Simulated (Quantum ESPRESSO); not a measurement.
**Worked example: self-consistent single point of ZnO (P6_3mc, 4 atoms in the cell) in Quantum ESPRESSO**

Computed with PBE, PseudoDojo standard norm-conserving (PBE) pseudopotentials (plane waves; Quantum ESPRESSO).

Input:

```fortran
&control
    calculation = 'scf'
    prefix = 'pwscf'
    outdir = './tmp'
    pseudo_dir = './'
    tprnfor = .true.
    tstress = .true.
/
&system
    ibrav = 0
    nat = 4
    ntyp = 2
    ecutwfc = 85
    occupations = 'smearing'
    smearing = 'fermi-dirac'
    degauss = 0.000734986
/
&electrons
    conv_thr = 1e-10
/
ATOMIC_SPECIES
Zn    65.3800  Zn.upf
O     15.9990  O.upf
ATOMIC_POSITIONS angstrom
Zn    1.6186749016    0.9345423902    2.6141110154
Zn    0.0000000000    1.8690847803    0.0030810154
O     1.6186749016    0.9345423902    4.5939506232
O     0.0000000000    1.8690847803    1.9829206232
K_POINTS automatic
6 6 4  0 0 0
CELL_PARAMETERS angstrom
   3.2373498032     0.0000000000     0.0000000000
  -1.6186749016     2.8036271705     0.0000000000
   0.0000000000     0.0000000000     5.2220600000
```

Output, abridged:

```
     Message from routine setup:
     using ibrav=0 with symmetry is DISCOURAGED, use correct ibrav instead
     G-vector sticks info
     --------------------
     sticks:   dense  smooth     PW     G-vecs:    dense   smooth      PW
     Sum         871     871    253                33783    33783    5347

     bravais-lattice index     =            0
     lattice parameter (alat)  =       6.1177  a.u.
     unit-cell volume          =     319.8515 (a.u.)^3
     number of atoms/cell      =            4
     number of atomic types    =            2
     number of electrons       =        52.00
     number of Kohn-Sham states=           31
     kinetic-energy cutoff     =      85.0000  Ry
     charge density cutoff     =     340.0000  Ry
     scf convergence threshold =      1.0E-10
     mixing beta               =       0.7000
     number of iterations used =            8  plain     mixing
     Exchange-correlation= PBE
                           (   1   4   3   4   0   0   0)

     crystal axes: (cart. coord. in units of alat)
               a(1) = (   1.000000   0.000000   0.000000 )
               a(2) = (  -0.500000   0.866025   0.000000 )
               a(3) = (   0.000000   0.000000   1.613066 )

     reciprocal axes: (cart. coord. in units 2 pi/alat)
               b(1) = (  1.000000  0.577350 -0.000000 )
               b(2) = (  0.000000  1.154701  0.000000 )
               b(3) = (  0.000000 -0.000000  0.619937 )

     ./Zn.upf
     Pseudo is Norm-conserving + core correction, Zval = 20.0
     Using radial grid of 1326 points,  6 beta functions with:

     ./O.upf
     Pseudo is Norm-conserving + core correction, Zval =  6.0
     Using radial grid of  936 points,  5 beta functions with:

     atomic species   valence    mass     pseudopotential
     Zn               20.00    65.38000     Zn( 1.00)
     O                 6.00    15.99900     O ( 1.00)

     12 Sym. Ops. (no inversion) found ( 6 have fractional translation)

   Cartesian axes

     site n.     atom                  positions (alat units)
         1        Zn     tau(   1) = (   0.5000000   0.2886751   0.8074849  )
         2        Zn     tau(   2) = (   0.0000000   0.5773503   0.0009517  )
         3        O      tau(   3) = (   0.5000000   0.2886751   1.4190467  )
         4        O      tau(   4) = (   0.0000000   0.5773503   0.6125136  )

     number of k points=    21  Fermi-Dirac smearing, width (Ry)=  0.0007
                       cart. coord. in units 2pi/alat
        k(    1) = (   0.0000000   0.0000000   0.0000000), wk =   0.0138889
        k(    2) = (   0.0000000   0.0000000   0.1549843), wk =   0.0277778
        k(    3) = (   0.0000000   0.0000000  -0.3099687), wk =   0.0138889
   [... 18 lines left out ...]

     Dense  grid:    33783 G-vectors     FFT dimensions: (  36,  36,  60)

     Initial potential from superposition of free atoms

     starting charge      51.9997, renormalised to      52.0000

     Self-consistent Calculation

     iteration #  1     ecut=    85.00 Ry     beta= 0.70
     Davidson diagonalization with overlap
     ethr =  1.00E-02,  avg # of iterations =  4.1

     total energy              =    -901.99703971 Ry
     estimated scf accuracy    <       0.85779157 Ry

     iteration #  2     ecut=    85.00 Ry     beta= 0.70
     Davidson diagonalization with overlap
     ethr =  1.65E-03,  avg # of iterations =  2.9

     total energy              =    -902.18631164 Ry
     estimated scf accuracy    <       1.24733354 Ry

     iteration #  3     ecut=    85.00 Ry     beta= 0.70
     Davidson diagonalization with overlap
     ethr =  1.65E-03,  avg # of iterations =  2.0

     total energy              =    -902.41944730 Ry
     estimated scf accuracy    <       0.00384216 Ry

   [... 6 blocks of this kind left out ...]

     iteration # 10     ecut=    85.00 Ry     beta= 0.70
     Davidson diagonalization with overlap
     ethr =  1.04E-11,  avg # of iterations =  2.0

     total energy              =    -902.42033464 Ry
     estimated scf accuracy    <          1.6E-10 Ry

     iteration # 11     ecut=    85.00 Ry     beta= 0.70
     Davidson diagonalization with overlap
     ethr =  3.07E-13,  avg # of iterations =  2.0

     End of self-consistent calculation

          k = 0.0000 0.0000 0.0000 (  4199 PWs)   bands (ev):

  -113.6905-113.6904 -67.8821 -67.8789 -67.8781 -67.8781 -67.8775 -67.8775
    -8.2589  -7.5299   4.0311   4.0311   4.0770   4.1507   4.2232   4.2232
     5.1891   5.1891   5.3989   5.3989   5.6884   8.9769   8.9769   9.6805
     9.7670   9.7670  10.6351  15.0890  18.0125  22.7755  22.7756

          k = 0.0000 0.0000 0.1550 (  4211 PWs)   bands (ev):

  -113.6905-113.6904 -67.8816 -67.8794 -67.8780 -67.8780 -67.8776 -67.8776
    -8.1572  -7.6419   3.9368   3.9769   4.0472   4.0472   4.1819   4.1819
     5.2301   5.2301   5.3796   5.3796   6.3291   8.7395   9.0948   9.0948
     9.6538   9.6538  11.7547  14.5591  18.5020  22.1291  22.7980

   [... 19 blocks of this kind left out ...]

     the Fermi energy is    10.3184 ev

!    total energy              =    -902.42033464 Ry
     estimated scf accuracy    <          7.8E-11 Ry
     smearing contrib. (-TS)   =      -0.00000000 Ry
     internal energy E=F+TS    =    -902.42033464 Ry

     The total energy is F=E-TS. E is the sum of the following terms:
     one-electron contribution =    -613.36819906 Ry
     hartree contribution      =     325.94594760 Ry
     xc contribution           =    -106.82740840 Ry
     ewald contribution        =    -508.17067477 Ry

     convergence has been achieved in  11 iterations

     Forces acting on atoms (cartesian axes, Ry/au):

     atom    1 type  1   force =     0.00000000    0.00000000   -0.00014820
     atom    2 type  1   force =     0.00000000    0.00000000   -0.00014820
     atom    3 type  2   force =     0.00000000    0.00000000    0.00014820
     atom    4 type  2   force =     0.00000000    0.00000000    0.00014820

     Total force =     0.000296     Total SCF correction =     0.000000

          total   stress  (Ry/bohr**3)                   (kbar)     P=       50.00
   0.00033963  -0.00000000   0.00000000           49.96       -0.00        0.00
  -0.00000000   0.00033963  -0.00000000           -0.00       49.96       -0.00
   0.00000000  -0.00000000   0.00034033            0.00       -0.00       50.06

   JOB DONE.
```

The run converged in 11 iterations.

The starting cell comes from a database of computed structures (which also holds hypothetical and non-ambient phases and stackings), without a prior relaxation at this level. With a pressure of about 5 GPa the cell is away from its equilibrium volume at this level.
